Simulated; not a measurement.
Starting structure for the (212) surface of litharge SnO in its 1x1 cell (cut with top plane O + Sn, bottom plane O + Sn), outermost plane spacing 0.71 Å in the ideal cut (one of several cuts of this face).

```xyz
36
Lattice="6.1132 0.0000 0.0000 -2.4062 8.2316 0.0000 0.0000 0.0000 28.0000" Properties=species:S:1:pos:R:3 pbc="T T T"
Sn     5.2102     1.5230     8.0681
O      0.0000     3.5740     8.0859
O      1.2031     1.2452     8.7817
Sn     2.1062     3.2961     8.7995
Sn    -0.9031     5.0970     9.4597
O      0.0000     7.1479     9.4775
O      1.2031     4.8191    10.1732
Sn     2.1062     6.8701    10.1910
Sn     1.5031     0.4394    10.8512
O      2.4062     2.4904    10.8690
O      3.6093     0.1616    11.5648
Sn     4.5124     2.2125    11.5826
Sn     1.5031     4.0134    12.2428
O      2.4062     6.0643    12.2606
O      3.6093     3.7355    12.9563
Sn    -1.6009     5.7865    12.9741
Sn     1.5031     7.5873    13.6343
O      4.8124     1.4067    13.6521
O      3.6093     7.3095    14.3479
Sn     0.8053     1.1289    14.3657
Sn     3.9093     2.9297    15.0259
O     -1.3008     4.9807    15.0437
O     -0.0977     2.6519    15.7394
Sn     0.8053     4.7029    15.7572
Sn     3.9093     6.5037    16.4174
O      1.1054     0.3231    16.4352
O     -0.0977     6.2259    17.1310
Sn     3.2115     0.0453    17.1488
Sn     0.2023     1.8461    17.8090
O      1.1054     3.8971    17.8268
O      2.3085     1.5683    18.5225
Sn     3.2115     3.6193    18.5403
Sn     0.2023     5.4201    19.2005
O      1.1054     7.4711    19.2183
O      2.3085     5.1423    19.9141
Sn     3.2115     7.1932    19.9319
```

Level of theory: PBE with D3(BJ) dispersion (plane waves to 420 eV, PAW).

Model: 36-atom slab, O18Sn18, 11.9 Å thick at the start, 5x3x1 mesh, Fermi-Dirac 0.025 eV, dipole correction, all atoms relaxed; held to the start's symmetry, so lower structures may exist; no spin, no spin-orbit, no U.

Task: Which atoms move most when this structure relaxes, how far, and what energy is gained?

Result: the energy falls by 1.53 eV. Moves over a fifth of the largest (Å, atoms counted from 1):

| atom | Δx | Δy | Δz |
|---|---|---|---|
| Sn1 | 0.10 | 0.34 | 0.00 |
| Sn36 | -0.10 | -0.34 | 0.00 |
| O2 | -0.06 | 0.24 | 0.05 |
| O35 | 0.06 | -0.24 | -0.05 |
| O3 | -0.14 | 0.17 | 0.04 |
| O34 | 0.14 | -0.17 | -0.04 |
| Sn5 | 0.05 | 0.03 | 0.19 |
| Sn32 | -0.05 | -0.03 | -0.19 |
| Sn9 | -0.06 | -0.05 | -0.14 |
| Sn28 | 0.06 | 0.05 | 0.14 |
| O7 | 0.00 | -0.03 | 0.12 |
| O30 | 0.00 | 0.03 | -0.12 |
| O6 | -0.02 | -0.08 | 0.05 |
| O31 | 0.02 | 0.08 | -0.05 |
| Sn4 | -0.04 | 0.05 | 0.04 |
| Sn12 | -0.06 | -0.05 | -0.03 |
| Sn13 | 0.02 | -0.04 | 0.06 |
| Sn24 | -0.02 | 0.04 | -0.06 |
| Sn25 | 0.06 | 0.05 | 0.03 |
| Sn33 | 0.04 | -0.05 | -0.04 |
| Sn8 | -0.07 | 0.03 | 0.00 |
| Sn29 | 0.07 | -0.03 | 0.00 |

Path of the relaxation:

| step | E − E_final (eV) | largest force component (eV/Å) |
|---|---|---|
| 1 | 1.529 | 2.287 |
| 2 | 0.250 | 0.671 |
| 3 | 0.070 | 0.189 |
| 4 | 0.032 | 0.097 |
| 6 | 0.001 | 0.035 |
| 7 | 0.001 | 0.026 |
| 8 | 0.000 | 0.008 |
